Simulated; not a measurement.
Elastic constant C11 (GPa) of solids drawn from the class of intermetallic compounds, at two levels: PBE (plane waves, PAW), and PBEsol (plane waves, PAW).

| solid | PBE | PBEsol | shift (%) |
|---|---|---|---|
| L1₀ (CuAu-type) FePt | 370 | 438 | +18.4 |
| CsCl-type CuZn | 125 | 148 | +18.4 |
| CsCl-type PdIn | 128 | 157 | +23 |
| CsCl-type RuAl | 315 | 338 | +7.3 |
| L1₀ (CuAu-type) TiAl | 194 | 204 | +5.2 |
| L1₂ (Cu3Au-type) Ni3Fe | 276 | 317 | +14.9 |
| L1₂ (Cu3Au-type) Pt3Ti | 345 | 389 | +12.8 |
| L1₂ (Cu3Au-type) Al3Sc | 180 | 190 | +5.6 |
| L1₀ (CuAu-type) CuAu | 162 | 207 | +28 |
| L1₂ (Cu3Au-type) Cu3Au | 180 | 217 | +21 |

The shifts run from +5.2 % to +28 %, with a median of +16.6 %.

Over all 10 rows PBEsol is the larger in 10.

The program's runs of these crystals have no spin polarisation, but for L1₀ (CuAu-type) FePt, L1₂ (Cu3Au-type) Ni3Fe.

Density-functional runs with spin start from parallel moments for L1₀ (CuAu-type) FePt, parallel moments for L1₂ (Cu3Au-type) Ni3Fe.

Spin–orbit coupling is left out, also for the solids with elements from indium on (L1₀ (CuAu-type) FePt, CsCl-type PdIn, L1₂ (Cu3Au-type) Pt3Ti, L1₀ (CuAu-type) CuAu, L1₂ (Cu3Au-type) Cu3Au); its size isn't shown.

For the L1₀ solids, C11 is along the a axis of the two-atom tetragonal cell, which is the [110] direction of the four-atom face-centred tetragonal cell.

Each level is taken at its own relaxed cell. The program's density-functional and Hartree–Fock values are scalar-relativistic unless marked +SOC, with PAW data made under PBE.
